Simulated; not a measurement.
Relaxation of the outer planes of the (321) surface of fcc Al in its 1x1 cell, outermost plane spacing 0.54 Å in the ideal cut.

Method: PBE (plane waves to 420 eV, PAW).

Set-up: 20 atoms, 10.3 Å thick at the start (thin: gaps and levels are the slab's own); mesh 8x6x1; 0.1 eV smearing; dipole correction on; all atoms relaxed; start symmetry kept, larger cells not searched; no spin, no spin-orbit, no U.

```json
[
 {"plane": "1", "atoms": "Al", "bulk spacing to the next (Å)": "0.540", "relaxed spacing (Å)": "0.476", "change (%)": "-11.9", "rumpling (Å)": "0.00"},
 {"plane": "2", "atoms": "Al", "bulk spacing to the next (Å)": "0.540", "relaxed spacing (Å)": "0.566", "change (%)": "4.8", "rumpling (Å)": "0.00"}
]
```
